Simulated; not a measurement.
Starting structure for a constructed model of the (0001) surface of hcp Re, a pseudomorphic layer of W in the host's stacking (bottom of the slab: a bare face, its two planes held).

```xyz
7
Lattice="2.7757 0.0000 0.0000 -1.3879 2.4038 0.0000 0.0000 0.0000 30.5000" Properties=species:S:1:pos:R:3 pbc="T T T"
Re     1.3879     0.8013     8.2350
Re     0.0000     1.6026    10.4755
Re     1.3879     0.8013    12.7160
Re     0.0000     1.6026    14.9565
Re     1.3879     0.8013    17.1971
Re     0.0000     1.6026    19.4376
W      1.3879     0.8013    22.2650
```

Level of theory: PBE (plane waves to 420 eV, PAW).

Set-up: 7 atoms, 14.0 Å thick at the start; mesh 15x15x1; 0.1 eV smearing; dipole correction on; 2 atoms held, the rest relaxed; held to the start's symmetry, so lower structures may exist; no spin, no spin-orbit, no U. Held atoms (counted from 1): 1, 2.

Task: Which atoms move most when this structure relaxes, how far, and what energy is gained?

Result: the energy falls by 0.69 eV. It is one candidate, not shown to be the stable structure of the face. Moves over a fifth of the largest (Å, atoms counted from 1):

```csv
atom,Δx,Δy,Δz
W7,0.00,0.00,-0.53
```

Path of the relaxation:

```tsv
step	E − E_final (eV)	largest force component (eV/Å)
1	0.694	1.883
2	0.207	1.334
3	0.025	0.374
4	0.005	0.226
5	0.000	0.009
6	0.000	0.008
```
